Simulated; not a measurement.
Base system: TlCl in the CsCl type structure (space group Pm-3m, No. 221).

```xyz
2
Lattice="3.9001 0.0000 0.0000 0.0000 3.9001 0.0000 0.0000 0.0000 3.9001" Properties=species:S:1:pos:R:3 pbc="T T T"
Tl     0.0000     0.0000     0.0000
Cl     1.9500     1.9500     1.9500
```

Cartesian axes are those of the cell as printed.

All numbers come from PBE, no spin-orbit coupling.

Base values:

The band gap comes out as 2.20 eV.

It is then changed as follows: biaxial strain −3.00 %, plane normal [001], relaxed out of plane (Cartesian); in-plane vectors clamped, the third vector and the atoms free.

Question: What does the calculation give for the band gap after the change?

Answer: The band gap decreases by 0.275 eV (2.20 eV → 1.92 eV).

With Tl present, leaving out spin-orbit coupling can change the band edges. Whether these cells are dynamically stable was not tested.
